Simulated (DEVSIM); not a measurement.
Device: TiN/Ta2O5/SiO2/p-Si capacitor, at 300 K.

| layer (left to right) | material | thickness (nm) | Na (cm⁻³) |
|---|---|---|---|
| 1 | Ta2O5 | 29.0 | - |
| 2 | SiO2 | 1.10 | - |
| 3 | Si | 360 | 2.6e18 |

Metal gate on the left, work function 4.7 eV. Fixed charge at the semiconductor interface 5.6e11 cm⁻² (in units of +e); interface traps 2e11 cm⁻² eV⁻¹, uniform in energy, neutral level at 0.5 of the gap above the valence band.

The device is made up for the run: typed textbook-type constants, with dimensions and the other settings drawn at random. Values at 300 K.

```tsv
parameter	Ta2O5	SiO2	Si
gap (eV)	4.4	9	1.124
affinity (eV)	3.3	0.9	4.05
permittivity	24	3.9	11.7
Nc (cm⁻³)	-	-	2.86e19
Nv (cm⁻³)	-	-	3.1e19
```

Model (solved in DEVSIM): 1D Poisson equation in equilibrium, Boltzmann statistics, complete ionisation; no quantum confinement or tunnelling. Metal contacts follow the ideal Schottky-Mott rule: no Fermi-level pinning, no interface dipoles.

The fixed charge was swept, all else fixed.

| fixed charge (cm^-2) | flat-band voltage (V) |
|---|---|
| -2.74e12 | 0.30 |
| -1.09e12 | -0.14 |
| 5.6e11 | -0.59 |
| 2.21e12 | -1.03 |
| 3.86e12 | -1.48 |

From the first row to the last the flat-band voltage goes from 0.30 to -1.48.
